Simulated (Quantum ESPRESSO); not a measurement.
**Refining one setting for ZrTiTe4 (P2/m, 6 atoms in the cell)**

```
ZrTiTe4
1.0
    6.76063     0.00000     0.00000
    0.00000     3.90643     0.00000
   -0.01396     0.00000     6.83630
Zr Ti Te
1 1 4
Direct
  0.50000   0.50000   0.00000
  0.00000   0.00000   0.00000
  0.84443   0.50000   0.24704
  0.15557   0.50000   0.75296
  0.32374   0.00000   0.25562
  0.67626   0.00000   0.74438
```

Method of the run: PBEsol, SSSP 1.1.2 efficiency (PBE) pseudopotentials (plane waves; Quantum ESPRESSO).

The starting cell comes from a database of computed structures (which also holds hypothetical and non-ambient phases and stackings), without a prior relaxation at this level. Its lattice was rescaled by a random factor within 2.5 % of one. Spin polarisation is off, so a magnetic state, if there is one, cannot be reached.

Held fixed: occupations = smearing; smearing = cold; degauss = 0.0099958 Ry; input_dft = pbesol; potentials = {Zr: Zr_pbe_v1.uspp.F.UPF, Ti: ti_pbe_v1.4.uspp.F.UPF, Te: Te_pbe_v1.uspp.F.UPF}; K_POINTS = automatic 3 5 3 0 0 0; conv_thr = 1e-09 Ry; mixing_beta = 0.3. Moved along with it: ecutrho.

ΔF is the free energy per atom less that of the last row (75 Ry).

The series runs over ecutwfc = 20 Ry; 25 Ry; 30 Ry; 35 Ry; 40 Ry; 45 Ry; 50 Ry; 57 Ry; 65 Ry; 75 Ry.

Question: From which setting on does the largest force stay within 0.005 eV/Å of the last one?

Answer: From ecutwfc = 25 Ry on; the one before it is off by 0.0090 eV/Å. The value it settles on is 0.160 eV/Å at this level of theory and with the other settings as held.

```
ecutwfc  ΔF (meV/atom)  pressure (GPa)  largest force (eV/Å)  plane waves  iterations
-------  -------------  --------------  --------------------  -----------  ----------
20 Ry            219.3           -8.64                 0.169         1853          27
25 Ry             23.9           -2.86                 0.163         2587          34
30 Ry              3.4           -2.07                 0.160         3406          35
35 Ry             1.48           -1.98                 0.160         4275          40
40 Ry             1.15           -1.98                 0.160         5224          37
45 Ry             0.96           -1.98                 0.160         6234          32
50 Ry             0.84           -1.98                 0.160         7297          33
57 Ry             0.69           -1.98                 0.160         8873          33
65 Ry             0.44           -1.98                 0.160        10813          32
75 Ry             0.00           -1.99                 0.160        13388          29
```
